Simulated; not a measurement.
The slab is Si(100) 2x1 dimer surface, one row of 4 dimers, 5 layers, bottom layer H-capped and fixed, every top atom capped by H; cell 7.7 x 15.3 Å; two neighbouring H replaced by OH; about 5 Å thick over the host's atoms, 24 atoms held; the lower dihydride is canted and the layers over it are shifted sideways by a few tenths of an Å, alike in all states. All values below come from PBE-D3(BJ) (plane waves to 420 eV, PAW). k mesh 2 x 1 x 1. The slab states were run without spin polarisation. No spin-orbit coupling. Slab thickness, cell and mesh are as stated and are not converged limits. Each barrier is the saddle point's height over the relaxed start (climbing-image NEB, finished by a saddle search where needed); no vibrational corrections are included. The saddle order is not shown. The ends were relaxed from one prepared geometry each.

Structure at the top of the path for: the surface fragment of TMI exchanges a second ligand with a neighbouring O-H group, starting from the surface left by an earlier step (TMI exchanges a ligand with a surface O-H group and alkane forms), after CH4 has left.

```
CELL_PARAMETERS angstrom
      7.66716     0.00000     0.00000
      0.00000    15.33432     0.00000
      0.00000     0.00000    28.00000
ATOMIC_POSITIONS crystal
  Si 0.21837 0.04184 0.27155
  Si 0.21910 0.29236 0.27104
  Si 0.53193 0.04196 0.27156
  Si 0.53258 0.29278 0.27127
  Si 0.13838 0.16684 0.22802
  Si 0.13761 0.41783 0.22800
  Si 0.61191 0.16710 0.22815
  Si 0.61150 0.41865 0.22836
  Si 0.37530 0.16106 0.17512
  Si 0.37525 0.41164 0.17541
  Si 0.87498 0.16562 0.18339
  Si 0.87419 0.41533 0.18348
  Si 0.37504 0.03516 0.12805
  Si 0.37501 0.28563 0.12821
  Si 0.87501 0.04078 0.13354
  Si 0.87492 0.29083 0.13346
  Si 0.12500 0.06250 0.08490
  Si 0.12500 0.31250 0.08490
  Si 0.62500 0.06250 0.08490
  Si 0.62500 0.31250 0.08490
  H  0.10931 0.02534 0.03571
  H  0.12448 0.15942 0.07770
  H  0.10930 0.27535 0.03571
  H  0.12444 0.40943 0.07773
  H  0.64066 0.02534 0.03572
  H  0.62555 0.15942 0.07771
  H  0.64067 0.27534 0.03571
  H  0.62563 0.40943 0.07773
  H  0.60175 0.04080 0.32172
  H  0.14831 0.04087 0.32169
  H  0.14978 0.29044 0.32131
  H  0.60130 0.29114 0.32156
  Si 0.21318 0.54231 0.27320
  Si 0.21852 0.79114 0.27103
  Si 0.53575 0.54212 0.27489
  Si 0.53193 0.79123 0.27106
  Si 0.13794 0.66592 0.22763
  Si 0.13825 0.91671 0.22806
  Si 0.61148 0.66531 0.22819
  Si 0.61186 0.91681 0.22810
  Si 0.37545 0.65999 0.17513
  Si 0.37511 0.91080 0.17511
  Si 0.87421 0.66565 0.18326
  Si 0.87500 0.91543 0.18336
  Si 0.37498 0.53488 0.12778
  Si 0.37507 0.78476 0.12811
  Si 0.87497 0.54061 0.13354
  Si 0.87491 0.79068 0.13343
  Si 0.12500 0.56250 0.08490
  Si 0.12500 0.81250 0.08490
  Si 0.62500 0.56250 0.08490
  Si 0.62500 0.81250 0.08490
  H  0.10931 0.52534 0.03571
  H  0.12448 0.65942 0.07770
  H  0.10930 0.77535 0.03571
  H  0.12444 0.90943 0.07773
  H  0.64066 0.52534 0.03572
  H  0.62555 0.65942 0.07771
  H  0.64067 0.77534 0.03571
  H  0.62563 0.90943 0.07773
  H  0.14921 0.79044 0.32130
  H  0.60065 0.79061 0.32139
  O  0.62469 0.54047 0.32803
  O  0.10741 0.54475 0.32558
  H  0.05150 0.48678 0.35283
  In 0.85229 0.57834 0.35993
  C  0.86263 0.70022 0.39763
  H  0.73324 0.71542 0.41189
  H  0.95884 0.69594 0.42642
  H  0.90221 0.75042 0.37198
  C  0.95067 0.43940 0.38648
  H  0.05008 0.38968 0.37787
  H  0.96263 0.45167 0.42496
  H  0.82532 0.40799 0.37838
```

The forward barrier is 0.98 eV and the backward barrier is 1.12 eV. The steps of the saddle search is 11. The barrier without the D3 term at these geometries comes out as 0.98 eV and the cost of this run comes out as about 70 core-minutes (a rough figure).

Here TMI is trimethylindium.
